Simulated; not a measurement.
The reference is ZnGeP2 in the chalcopyrite structure (space group I-42d, No. 122; a = 5.500 Å, c = 10.845 Å). Axes: x, y, z lie along a, b, c of the conventional cell.

Calculations: PBE, scalar-relativistic without spin-orbit coupling.

Before the change:

| Item | Value |
|---|---|
| Shortest interatomic distance | 236.0 pm |
| Pressure | 0.00 GPa |

One thing is altered: uniaxial strain ε_xx = +3.00 %, all other strain components held at zero, atoms relaxed at fixed cell.

### Question
What happens to the shortest interatomic distance?

### Answer
The shortest interatomic distance goes up by 1.7 pm (236.0 pm → 237.7 pm).

### Question
What does the calculation give for the largest internal atomic displacement after the change?

### Answer
The largest internal atomic displacement is 0.015 Å.

### Question
Estimate the effect on the pressure.

### Answer
The pressure (mean of the normal stresses, compression positive) goes from zero to -2.05 GPa.

### Question
Predict the new energy relative to the base.

### Answer
The energy goes up by 6.7 meV/atom.

Whether these cells are dynamically stable was not tested.
